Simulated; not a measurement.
## YN: biaxial strain +2.00 %, plane normal [001], relaxed out of plane

The parent structure is YN in the rock salt structure (space group Fm-3m, No. 225; a = 4.906 Å). Axes: x, y, z lie along the cube axes.

Modification: biaxial strain +2.00 %, plane normal [001], relaxed out of plane (Cartesian); in-plane vectors clamped, the third vector and the atoms free.

All numbers come from PBE, no spin-orbit coupling. Γ-centred 12×12×12 mesh, Fermi–Dirac width 0.05 eV.

The volume per atom goes up by 0.44 Å³ (14.76 Å³ → 15.20 Å³) and the space group goes from Fm-3m (No. 225) to I4/mmm (No. 139). The shortest interatomic distance decreases by 0.025 Å (2.453 Å → 2.428 Å) and the energy goes up by 12 meV/atom. The pressure (mean of the normal stresses, compression positive) goes from zero to -4.13 GPa and the band gap drops by 0.09 eV (0.21 eV → 0.12 eV). The gap character amounts to indirect, Γ → M and the electron mass goes from 1.3 mₑ along k, 0.11 mₑ across (at X) to 1.3 mₑ along k, 0.13 mₑ across (at X). The hole mass is 0.15 mₑ out of plane, 1.1 mₑ in plane (at Γ) and the valence-band top at Γ (three highest levels, from the VBM) changes from 0.00, 0.00, 0.00 eV to 0.00, -0.12, -0.12 eV. The valley order (the lowest conduction-band minima on the path, energy above the VBM, named in the base's zone) goes from X along ⟨100⟩ 0.21 eV to X along [001] 0.12 eV; X along [100] 0.21 eV and the out-of-plane strain comes out as -1.00 %. The ratio −ε⊥/ε∥ is 0.50 and the mean in-plane stress (compression positive) amounts to -6.2 GPa.

Final structure (turned so that z lies along the plane normal):

```
CELL_PARAMETERS angstrom
      3.53833     0.00000     0.00000
      0.00000     3.53833     0.00000
      1.76917    -1.76917     2.42839
ATOMIC_POSITIONS crystal
  Y  0.00000 0.00000 0.00000
  N  0.50000 0.50000 0.00000
```

Masses are band curvatures over ±0.01 Å⁻¹ around the edge. Along k means along the line from Γ to the band edge. Stability against distortions was not tested. A zero or small gap of YN can be the functional's error rather than a property of the material. Labels are those of the standard path for the cell's own space group.
